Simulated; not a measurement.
## TiS2 (1×1) on TaS2 (1×1), started at antiparallel, shifted by (2/3,1/3) (TaS2 trigonal-prismatic (1H); TiS2 octahedral (1T); facing atoms over hollows or bridges; layers strained to one cell)

These are PBE+D3(BJ) (plane waves to 420 eV, PAW) values and carry that method's errors. Scalar-relativistic, without spin–orbit coupling; the runs are not spin-polarised. Its k-point mesh 15×15×1, Fermi–Dirac width 0.05 eV. A dipole correction is on.

- gap between facing atomic planes: 2.89 Å
- step of the vacuum level across the stack (top less bottom): -0.19 eV
- in-plane strain of TiS2 against the same sheet relaxed alone: -1.8 %
- interaction energy of the frozen layers: -30.4 meV/Å²
- interaction energy without the D3 term at this geometry: +5.5 meV/Å²
- work functions of the lower and upper faces: 5.96 and 5.77 eV

```
CELL_PARAMETERS angstrom
      3.31285     0.00000     0.00000
     -1.65642     2.86901     0.00000
      0.00000     0.00000    27.10000
ATOMIC_POSITIONS crystal
  S  0.66667 0.33333 0.33591
  Ta 0.33333 0.66667 0.39387
  S  0.66667 0.33333 0.45140
  S  0.00000 0.00000 0.55787
  Ti 0.66667 0.33333 0.61141
  S  0.33333 0.66667 0.66504
```
